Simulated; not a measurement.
# How far PBE and PBEsol part for C, strain tensor (xx, yy, zz, yz, xz, xy) = (−1.72, +0.06, +0.36, −0.31, +1.67, −0.98) %

Consider C in the diamond structure (space group Fd-3m, No. 227; a = 3.572 Å). Axes: x, y, z lie along the cube axes.

(Cell as relaxed with PBE.)

Levels (PAW, earlier PAW set): PBE (420 eV, spin-orbit coupling left out); PBEsol (420 eV, scalar-relativistic without spin-orbit coupling).

Each level relaxes its own structure.

```
base                     PBE   PBEsol
-------------------  -------  -------
volume per atom      5.70 Å³  5.61 Å³
lattice parameter a  3.572 Å  3.554 Å
band gap             4.13 eV  4.04 eV
```

The change: the symmetric strain tensor [-0.0172 -0.0097 0.0167; -0.0097 0.0006 -0.0030; 0.0167 -0.0030 0.0036], atoms relaxed at fixed cell.

| quantity | PBE | PBEsol |
|---|---|---|
| band gap | 3.64 eV | … |
| stress (xx, yy, zz, yz, xz, xy; compression positive) | (18.81, 1.72, -0.74, 3.12, -19.43, 11.34) GPa | … |

Question: What does PBEsol give?

Answer: 
- band gap, PBEsol: 3.53 eV
- stress (xx, yy, zz, yz, xz, xy; compression positive), PBEsol: (19.09, 1.91, -0.56, 3.24, -19.97, 11.66) GPa

PBE's band gap lies 0.11 eV above PBEsol's. Neither level is exact; PBEsol is the comparison here, not a measurement.

Whether these cells are dynamically stable was not tested.
